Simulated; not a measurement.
Several settings converged on NaCuSe (P4/nmm, 6 atoms in the cell)

```xyz
6
Lattice="4.0654 0.0000 0.0000 0.0000 4.0654 0.0000 0.0000 0.0000 6.8394" Properties=species:S:1:pos:R:3 pbc="T T T"
Na     2.0327     0.0000     1.1116
Na     0.0000     2.0327     5.7278
Cu     0.0000     0.0000     3.4197
Cu     2.0327     2.0327     3.4197
Se     2.0327     0.0000     4.9498
Se     0.0000     2.0327     1.8896
```

Base method: LDA (PW92), default PAW files made with PBE (plane waves).

Base settings: basis.ecutwfc = 30.9 Ry; kpoints.mp_grid.grid = 6 6 4; hamiltonian.xc = lda; hamiltonian.pseudopotentials = {kind: paw} (the program's default PAW files); scf.occupations.method = gaussian; scf.occupations.width = 0.0073 Ry.

Core times come from one kind of shared machine, to one figure; runs under 30 s give none.

**Zone-centre phonons against the cutoff**

In this ladder: phonons.method = dfpt.

The mesh stays at the base's, so the ladder's end is converged at best in this setting alone.

Frequencies are those of the unrelaxed cell, without the LO-TO term of polar crystals.

Only quantities that move along the ladder and can be compared are tabulated.

| basis.ecutwfc | highest zone-centre frequency (cm⁻¹) | lowest optical frequency (cm⁻¹) | core time / last (rough) |
|---|---|---|---|
| 15.4 Ry | 200.6 | -67.3 | 0.3 |
| 18.4 Ry | 169.1 | 76.8 | 0.4 |
| 21.7 Ry | 165.7 | 34.1 | 0.3 |
| 30.9 Ry | 167.6 | 26.1 | 0.6 |
| 46.3 Ry | 167.6 | 26.6 | 1 |

Coarsest basis.ecutwfc that holds the lowest optical frequency within 2 cm⁻¹ of the last step, with all finer ones: 30.9 Ry; the step before is off by 7.6 cm⁻¹.

Coarsest basis.ecutwfc that holds the highest zone-centre frequency within 10 cm⁻¹ of the last step, with all finer ones: 18.4 Ry, at about 0.4 of the last step's time; the step before is off by 33 cm⁻¹.

**Zone-centre phonons against the mesh**

In this ladder: phonons.method = dfpt.

Frequencies are those of the unrelaxed cell, without the LO-TO term of polar crystals.

Only quantities that move along the ladder and can be compared are tabulated.

| kpoints.mp_grid.grid | highest zone-centre frequency (cm⁻¹) | lowest optical frequency (cm⁻¹) | core time / last (rough) |
|---|---|---|---|
| 2 2 2 | 164.4 | 21.1 | 0.09 |
| 4 4 2 | 166.9 | 26.8 | 0.3 |
| 5 5 3 | 167.5 | 26.6 | 0.3 |
| 8 8 5 | 167.7 | 26.4 | 1 |

Coarsest kpoints.mp_grid.grid that holds the lowest optical frequency within 1 cm⁻¹ of the last step, with all finer ones: 4 4 2, at about 0.3 of the last step's time; the step before is off by 5.3 cm⁻¹.

Coarsest kpoints.mp_grid.grid that holds the highest zone-centre frequency within 1 cm⁻¹ of the last step, with all finer ones: 4 4 2, at about 0.3 of the last step's time; the step before is off by 3.2 cm⁻¹.

**The force threshold of a relaxation**

On NaCuSe (P4mm, 6 atoms in the cell): one atom moved by 0.15 angstrom.

In this ladder: relax = atoms.

The mesh stays at the base's, so the ladder's end is converged at best in this setting alone.

Only quantities that move along the ladder and can be compared are tabulated.

```tsv
relax.f_tol	free energy less the last step's (meV/atom)	largest force left (eV/Å)	relaxation steps	core time / last (rough)
0.2 eV/Å	0.77	0.1440	2	0.4
0.05 eV/Å	0.01	0.0135	3	0.5
0.02 eV/Å	0.01	0.0137	4	0.7
0.005 eV/Å	0.00	0.0017	4	0.7
0.001 eV/Å	0.00	0.0001	6	1
```

Coarsest relax.f_tol that holds the free energy within 0.5 meV/atom of the last step, with all finer ones: 0.05 eV/Å; the step before is off by 0.77 meV/atom.

Coarsest relax.f_tol that holds the largest force left within 0.02 eV/Å of the last step, with all finer ones: 0.05 eV/Å; the step before is off by 0.14 eV/Å.

On the base run: the starting cell comes from a database of computed structures (which also holds hypothetical and non-ambient phases and stackings), without a prior relaxation at this level. Its lattice was rescaled by up to half a per cent. Spin polarisation is off. In the base run, with a pressure of about -4 GPa the cell is away from its equilibrium volume at this level. The run gives no clean gap (levels at the Fermi energy touch, overlap or are partly filled at this smearing), which alone does not show that the compound is a metal.

Keys are those of the program.
